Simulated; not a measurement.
Li2O: point defects

The reference is an 18-atom supercell of Li2O in the anti-fluorite structure (space group Fm-3m, No. 225) at its relaxed geometry.

```
CELL_PARAMETERS angstrom
      2.28997     4.57995     2.28997
      2.28997    -4.57995     2.28997
      4.57995     2.28997    -2.28997
ATOMIC_POSITIONS crystal
  O  0.16667 0.50000 0.66667
  O  0.00000 0.00000 0.00000
  O  0.33333 0.00000 0.33333
  O  0.66667 0.00000 0.66667
  O  0.50000 0.50000 0.00000
  O  0.83333 0.50000 0.33333
  Li 0.54167 0.62500 0.66667
  Li 0.37500 0.12500 0.00000
  Li 0.70833 0.12500 0.33333
  Li 0.04167 0.12500 0.66667
  Li 0.87500 0.62500 0.00000
  Li 0.20833 0.62500 0.33333
  Li 0.29167 0.87500 0.66667
  Li 0.12500 0.37500 0.00000
  Li 0.45833 0.37500 0.33333
  Li 0.79167 0.37500 0.66667
  Li 0.62500 0.87500 0.00000
  Li 0.95833 0.87500 0.33333
```

One neutral defect a cell, atoms relaxed at fixed cell.

Computed with Kohn–Sham DFT with the PBEsol functional, run with PAW and 420 eV plane waves, scalar-relativistic without spin-orbit coupling.

```json
[
 {"variant": "perfect supercell", "largest displacement of a host atom from its site in the perfect cell": "–", "gap of the supercell": "4.88 eV", "total moment of the cell": "–", "pressure": "0.0 GPa"},
 {"variant": "Li interstitial (started 1.98 Å from the nearest host atom), symmetric start", "largest displacement of a host atom from its site in the perfect cell": "0.15 Å", "gap of the supercell": "zero", "total moment of the cell": "0.3 μB", "pressure": "5.2 GPa"},
 {"variant": "C on a O site, symmetric start", "largest displacement of a host atom from its site in the perfect cell": "0.10 Å", "gap of the supercell": "0.15 eV", "total moment of the cell": "2.0 μB", "pressure": "5.3 GPa"},
 {"variant": "S on a O site, symmetric start", "largest displacement of a host atom from its site in the perfect cell": "0.19 Å", "gap of the supercell": "4.02 eV", "total moment of the cell": "0.0 μB", "pressure": "11.5 GPa"},
 {"variant": "Li vacancy", "largest displacement of a host atom from its site in the perfect cell": "0.26 Å", "gap of the supercell": "zero", "total moment of the cell": "1.0 μB", "pressure": "-0.3 GPa"},
 {"variant": "Ca on a Li site, symmetric start", "largest displacement of a host atom from its site in the perfect cell": "0.67 Å", "gap of the supercell": "0.29 eV", "total moment of the cell": "1.0 μB", "pressure": "15.6 GPa"}
]
```

Other magnetic orders, which the real material may have, were not ruled out. The cell is small, so the values are those of an ordered compound at a high defect concentration; dilute-limit values will differ. A case with no gap was solved on a k-mesh chosen for an insulator, which is coarse for it. Defects with a symmetric start kept the site's symmetry and may sit on a saddle; the others started slightly shaken. Starting moments died away, wholly or in part, for Li interstitial (started 1.98 Å from the nearest host atom), S on a O site and Ca on a Li site; another magnetic solution may exist. In the cells with a moment, the gap may join edges of opposite spin (a spin-flip gap); in the perfect supercell and with S on a O site it does not.
